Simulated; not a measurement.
**NbO₂ (P4₂/mnm, No. 136, 6 atoms in the cell; start mp-2533; high-temperature phase)**

All values below come from r²SCAN (plane waves, PAW).

Settings: plane-wave cutoff 560 eV, 12×12×18 k mesh (along the axes of the cell as run), Fermi–Dirac smearing 0.05 eV, no spin polarisation, scalar-relativistic PAW data made under PBE.

Cell (relaxed at this level):

```cif
data_Nb2O4
_chemical_formula_sum 'Nb2 O4'
_space_group_name_H-M_alt 'P 1'
_space_group_IT_number 1
_cell_length_a 4.93964
_cell_length_b 4.93964
_cell_length_c 2.89593
_cell_angle_alpha 90.000
_cell_angle_beta 90.000
_cell_angle_gamma 90.000
loop_
_space_group_symop_operation_xyz
  'x, y, z'
loop_
_atom_site_label
_atom_site_type_symbol
_atom_site_fract_x
_atom_site_fract_y
_atom_site_fract_z
_atom_site_occupancy
Nb1 Nb 0.50000 0.50000 0.50000 1
Nb2 Nb 0.00000 0.00000 0.00000 1
O1 O 0.71259 0.71259 0.00000 1
O2 O 0.28741 0.28741 0.00000 1
O3 O 0.78741 0.21259 0.50000 1
O4 O 0.21259 0.78741 0.50000 1
```

```yaml
band_gap: zero (no gap)
bulk modulus B0: 257 GPa
```

Note: the relaxation could not lower the start's symmetry, so the cell can be a saddle point above a distorted one; the bulk modulus is −V dP/dV from two relaxed cells at ±2 % in volume; functionals without U or exact exchange can leave correlated insulators metallic, so the missing gap need not be real.

Spin–orbit coupling is not included.

Static lattice: no zero-point or thermal effects.

Computing time: very roughly 3 core-minutes.

A start named mp-… is a Materials Project structure, which need not be a measured phase.
